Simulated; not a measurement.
**A computed series for MoS2: pressure series**

Consider MoS$_{2}$ in the 2H-MoS2 type structure (space group P6_3/mmc, No. 194; a = 3.173 Å, c = 12.437 Å; layered, stacked along the Cartesian z axis).

Cell and atoms are relaxed at each pressure.

Computed with r2SCAN+rVV10/PAW, no spin-orbit coupling.

Notes on the quantities. enthalpy: H = E + PV relative to the base's energy. smallest direct gap: the smallest vertical gap at one k-point, not the fundamental gap, which is indirect and smaller (1.01 eV for the base); the dash at 30 GPa marks a case with no fundamental gap, not a direct gap of zero.

```tsv
case	volume per atom	smallest direct gap	enthalpy
base	18.07 Å³	1.74 eV	–
pressure 0.9 GPa	17.72 Å³	1.76 eV	+0.10 eV/atom
pressure 2.1 GPa	17.35 Å³	1.78 eV	+0.23 eV/atom
pressure 4.5 GPa	[?]	[?]	+0.49 eV/atom
pressure 9 GPa	16.05 Å³	1.90 eV	+0.95 eV/atom
pressure 15 GPa	15.32 Å³	1.91 eV	+1.53 eV/atom
pressure 22.5 GPa	14.63 Å³	1.64 eV	+2.24 eV/atom
pressure 30 GPa	14.07 Å³	–	+2.91 eV/atom
```

Question: Some entries are withheld; estimate them.

Answer: 
- pressure 4.5 GPa, volume per atom: 16.79 Å³
- pressure 4.5 GPa, smallest direct gap: 1.82 eV

A case with no gap was solved on a k-mesh chosen for an insulator, which is coarse for it. Load acts through the strain it causes; cell and atoms are relaxed under it. Stability against distortions was not tested. No other phases were tried under pressure. The final runs are not spin-polarised. The zero or small fundamental gap of MoS2 under pressure 22.5 GPa and MoS2 under pressure 30 GPa can change with the level of theory.
